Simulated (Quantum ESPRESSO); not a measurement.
Worked example: self-consistent single point of the (001) slab of LiBr (cut from a parent of space group no. 225; 8 atoms in the cell) in Quantum ESPRESSO.

Method of the run: PBE, PseudoDojo standard norm-conserving (PBE) pseudopotentials (plane waves; Quantum ESPRESSO 7.5).

The change in words: lattice scaled in the plane by 1.03; ecutwfc: 75 Ry → 45 Ry. Reference geometry:
```yaml
crystal:
  lattice:
    - [3.85046, 0.00000, 0.00000]
    - [-3.85046, 3.85046, 0.00000]
    - [0.00000, 0.00000, 18.16810]
  atoms:
    - { symbol: Br, position: [0.01670, 0.49239, 0.42231] }
    - { symbol: Br, position: [0.03242, 0.00572, 0.27330] }
    - { symbol: Br, position: [0.00540, 0.50443, 0.72545] }
    - { symbol: Br, position: [0.95080, 0.97978, 0.57252] }
    - { symbol: Li, position: [0.99625, 0.99400, 0.42926] }
    - { symbol: Li, position: [0.99608, 0.52308, 0.27968] }
    - { symbol: Li, position: [0.00604, 0.00658, 0.72687] }
    - { symbol: Li, position: [0.99631, 0.49403, 0.57061] }
```

Reference input (self-consistent single point, DFT, PBE, plane waves, PseudoDojo standard norm-conserving (PBE) pseudopotentials): ecutwfc = 75 Ry; occupations = smearing; smearing = mp; degauss = 0.0147 Ry; potentials = {Br: Br.upf, Li: Li.upf}; K_POINTS = automatic 5 4 1 0 0 0; conv_thr = 1e-10 Ry; mixing_beta = 0.3. This run's input differs from it in these lines:

```diff
@@ -12,3 +12,3 @@
  ntyp = 2,
- ecutwfc = 75,
+ ecutwfc = 45,
  occupations = 'smearing',
@@ -25,10 +25,10 @@
 ATOMIC_POSITIONS {angstrom}
-Br   -1.831619995    1.895926611    7.672515807
-Br    0.102807415    0.022009258    4.965396234
-Br   -1.921505250    1.942286209   13.180084481
-Br   -0.111582625   -0.077860253   10.401618780
-Li    0.008651995   -0.023095089    7.798820438
-Li   -2.029195055    2.014108933    5.081217872
-Li   -0.002067700    0.025328359   13.205774175
-Li   -1.916426487    1.902229822   10.366972213
+Br   -1.886568619    1.952804434    7.672515807
+Br    0.105891639    0.022669536    4.965396234
+Br   -1.979150432    2.000554821   13.180084481
+Br   -0.114930105   -0.080196061   10.401618780
+Li    0.008911555   -0.023787942    7.798820438
+Li   -2.090070933    2.074532227    5.081217872
+Li   -0.002129731    0.026088210   13.205774175
+Li   -1.973919306    1.959296741   10.366972213
 K_POINTS {automatic}
@@ -36,4 +36,4 @@
 CELL_PARAMETERS {angstrom}
-   3.850465000     0.000000000     0.000000000
-  -3.850465000     3.850465000     0.000000000
+   3.965979000     0.000000000     0.000000000
+  -3.965979000     3.965979000     0.000000000
    0.000000000     0.000000000    18.168100000
```

Output (repeated stretches shortened):

```
     Self-consistent Calculation

     iteration #  1     ecut=    45.00 Ry     beta= 0.30

     Threshold (ethr) on eigenvalues was too large:
     Diagonalizing with lowered threshold

     negative rho (up, down):  5.324E-07 0.000E+00

     total energy              =    -184.26700954 Ry
     estimated scf accuracy    <       0.11374629 Ry

     iteration #  2     ecut=    45.00 Ry     beta= 0.30

     negative rho (up, down):  1.408E-07 0.000E+00

     total energy              =    -184.27039886 Ry
     estimated scf accuracy    <       0.02597214 Ry

     iteration #  3     ecut=    45.00 Ry     beta= 0.30

     total energy              =    -184.27466339 Ry
     estimated scf accuracy    <       0.00363803 Ry

   [... 8 blocks of this kind left out ...]

     iteration # 12     ecut=    45.00 Ry     beta= 0.30

     total energy              =    -184.27522777 Ry
     estimated scf accuracy    <          7.1E-10 Ry

     iteration # 13     ecut=    45.00 Ry     beta= 0.30
     End of self-consistent calculation

     the Fermi energy is     0.7853 ev

!    total energy              =    -184.27522777 Ry
     estimated scf accuracy    <          5.0E-11 Ry
     smearing contrib. (-TS)   =       0.00000000 Ry
     internal energy E=F+TS    =    -184.27522777 Ry

     convergence has been achieved in  13 iterations

     Forces acting on atoms (cartesian axes, Ry/au):

     atom    1 type  1   force =    -0.00383999    0.00020178    0.00716843
     atom    2 type  1   force =    -0.00198241   -0.00017691   -0.00420709
     atom    3 type  1   force =    -0.00176516   -0.00164625    0.00699423
     atom    4 type  1   force =     0.00649044    0.00322228    0.00550092
     atom    5 type  2   force =     0.00072388    0.00017804   -0.01004267
   [... lines left out ...]

     Total force =     0.021987     Total SCF correction =     0.000019

          total   stress  (Ry/bohr**3)                   (kbar)     P=      -51.57
  -0.00037332  -0.00000150   0.00000680          -54.92       -0.22        1.00
  -0.00000150  -0.00037297   0.00000103           -0.22      -54.87        0.15
   0.00000680   0.00000103  -0.00030533            1.00        0.15      -44.92

   JOB DONE.
```

The run converged in 13 iterations. Against the reference run the free energy goes up by 192 meV/atom, the largest force goes from 0.284 to 0.297 eV/Å and the gap on the mesh goes from 4.488 to 4.376 eV. Two changes act at once here, and most of the rise in energy comes from the too small basis at 45 Ry, not from the stretch. The large negative pressure is likewise mostly Pulay stress: it shows even along the surface normal, where the cell has vacuum and wasn't stretched.

The starting cell comes from a database of computed structures (which also holds hypothetical and non-ambient phases and stackings), without a prior relaxation at this level. The slab is cut from that crystal, and its faces are unrelaxed. Its atoms were displaced at random. For this run, on top of that: lattice scaled in the plane by 1.03. Spin polarisation is off, which suits this closed-shell ionic slab with its wide gap; a gap of a slab can lie between surface states.

Cost on one core of a shared machine: roughly 2 min.
